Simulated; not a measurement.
Subject: the formation energy of V_Pt in Pt (fcc, Fm-3m). Reaction: 31 Pt (fcc) → cell A.

Cell A: a supercell of 32 sites of Pt (fcc, Fm-3m) with one empty Pt site amid 12 Pt; spin state with PBE: run without spin, k-point mesh 5×5×5.
```xyz
31
Lattice="7.9437 0.0000 0.0000 0.0000 7.9437 0.0000 0.0000 0.0000 7.9437" Properties=species:S:1:pos:R:3 pbc="T T T"
Pt     0.0000     1.9388     1.9388
Pt     1.9388     0.0000     1.9388
Pt     1.9388     1.9388     0.0000
Pt     0.0000     0.0000     3.9718
Pt     0.0000     1.9388     6.0048
Pt     1.9388     0.0000     6.0048
Pt     1.9717     1.9717     3.9718
Pt     0.0000     3.9718     0.0000
Pt     0.0000     6.0048     1.9388
Pt     1.9717     3.9718     1.9717
Pt     1.9388     6.0048     0.0000
Pt     0.0000     3.9718     3.9718
Pt     0.0000     6.0048     6.0048
Pt     1.9717     3.9718     5.9719
Pt     1.9717     5.9719     3.9718
Pt     3.9718     0.0000     0.0000
Pt     3.9718     1.9717     1.9717
Pt     6.0048     0.0000     1.9388
Pt     6.0048     1.9388     0.0000
Pt     3.9718     0.0000     3.9718
Pt     3.9718     1.9717     5.9719
Pt     6.0048     0.0000     6.0048
Pt     5.9719     1.9717     3.9718
Pt     3.9718     3.9718     0.0000
Pt     3.9718     5.9719     1.9717
Pt     5.9719     3.9718     1.9717
Pt     6.0048     6.0048     0.0000
Pt     3.9718     3.9718     3.9718
Pt     3.9718     5.9719     5.9719
Pt     5.9719     3.9718     5.9719
Pt     5.9719     5.9719     3.9718
```

Reference: Pt (fcc, Fm-3m), 32 atoms in the cell, a perfect crystal on lattice vectors that match the other cells', k-point mesh 5×5×5 on the run's own vectors.

All numbers come from an electronic-structure code, plane waves with PAW, its PAW set soft_1, cutoff 420 eV, 500 eV for r2SCAN. The structures are at rest with PBE, within the held lattices; other levels are single points on them. Neutral cells; Fermi-Dirac smearing of at most 0.10 eV in the solids, energies taken to zero width. The lattices are those relaxed with PBE, so at other levels the solids can be strained, which adds to the spread. Larger cells are relaxed from a start prepared with the learned potential CHGNet, on a coarser mesh till forces fall under 0.03 eV/Å, which some starts already meet. A dispersion term (D3(BJ), or D4 for r2SCAN) was computed beside these levels and is taken off wherever the name lacks it. Static lattices, no vibrational contributions. No structure search was made; lower ones may exist. The runs are scalar-relativistic, without spin-orbit coupling. No correction for cell size. Mesh and cell size may move defect energies by 0.1 eV or more. Cell A has symmetry Pm-3m and got no random move, so less symmetric positions, which may lie lower, weren't tried.

What is the computed value (r2SCAN)?

0.98 eV, for 31 Pt (fcc) → cell A.

What do the other levels give, and how wide is the spread?


```
Functional  value (eV)  less r2SCAN
----------  ----------  -----------
PBE+D3(BJ)        1.56         0.58
r2SCAN+D4         1.19         0.21
```

The levels span 0.58 eV, from r2SCAN (0.98) to PBE+D3(BJ) (1.56).
